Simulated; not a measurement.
Abridged output:

```
Relaxation: its limit of steps is 50 (relax.max_steps)
Pseudopotential: K, paw, valence charge 9
Pseudopotential: Nb, paw, valence charge 13
Pseudopotential: O, paw, valence charge 6
Crystal: 5 atoms, lattice volume = 63.337 Å³
Basis set: ecut = 420 eV, 1249 PW (Γ), exchange–correlation on 54×54×54 points (8 copies of the dense FFT grid, shifted against one another)
Bands: 25, of which v1, the nominal top of the filled ones, is band 20 counted from 1 (19 counted from 0)
Symmetry: 8 space group operations
k-points: 105 of 512
Functional: x = pbesol(κ = 0.804, μ = 0.12345679012345678), c = pbesol(β = 0.046)
SCF iter   1: F=—  HF=-7699.313364 eV  |F-HF|=—  |Δ(HF+E_count)|=         —  Δρ=1.66e-2  dr2=1.47e-1  ethr=1.77e-3  ⟨swp⟩=5.9  Hψ=12770  notcnv=0
SCF iter   2: F=—  HF=-7699.284633 eV  |F-HF|=—  |Δ(HF+E_count)|=   2.87e-2  Δρ=5.58e-3  dr2=1.93e-2  ethr=3.68e-4  ⟨swp⟩=2.0  Hψ=5024  notcnv=0  defer=81
SCF 1 converged in 10 iterations: F = -7699.281129 eV  dr2 = 3.46e-12
relax step   1: F+E_penalty+E_count = -7699.28112913 eV  Δ(F+E_penalty+E_count) = +0.000e0 eV  max|allowed force component| = 9.624e-30 eV/Å  Δτ_max = 0.0000 Å  (10 SCF iters, accepted)
SCF converged after 10 iterations
Free energy (F): -7699.281129 eV
Internal energy: -7699.281129 eV  (E = F + TS)
E sigma→0 (E₀):  -7699.281129 eV
Entropy (-TS):   -0.000000 eV (-0.000 meV/atom)
Fermi energy:    9.216915 eV
--- Forces (eV/Å), atoms counted from 1 ---
  atom   1  K      0.00000000    -0.00000000     0.00000000
  atom   2  Nb     0.00000000     0.00000000     0.00000000
  atom   3  O      0.00000000    -0.00000000    -0.00000000
  atom   4  O      0.00000000     0.00000000    -0.00000000
  atom   5  O      0.00000000    -0.00000000     0.00000000
--- Stress (GPa, compression-positive) ---
        0.025833       0.000000       0.000000
        0.000000       0.041464       3.059174
        0.000000       3.059174       0.041464
  P = ⅓ Tr σ = 0.0363 GPa (0.363 kbar)
--- Relaxed structure (1 steps of the walk, 1 accepted, 0 SCFs on fresh bases) ---
  atoms:
    - { symbol: K, position: [0.0, 0.0, 0.0] }
    - { symbol: Nb, position: [0.5, 0.5, 0.5] }
    - { symbol: O, position: [0.0, 0.5, 0.5] }
    - { symbol: O, position: [0.5, 0.5, 0.0] }
    - { symbol: O, position: [0.5, 0.0, 0.5] }
```

Question: What was computed, and what are the main results?

Answer: KNbO3, 5 atoms in the cell, with PBEsol, no spin-orbit coupling. The last SCF converged to F = -7699.281129 eV, or -1539.8562 eV per atom, at a pressure of 0.04 GPa. The total energy compares only with runs of the same code, potentials and settings.

The cells carry an imposed strain or load. Stability against distortions was not tested. The cell was made from KNbO$_{3}$ in the cubic perovskite structure (space group Pm-3m, No. 221) by this change: tensor shear ε_yz = −1.62 %. Many cubic perovskites are stable only at high temperature; tilts and polar distortions were not tested. This is not the structure that KNbO3 has at room temperature and ambient pressure.

Keys are those of the program.
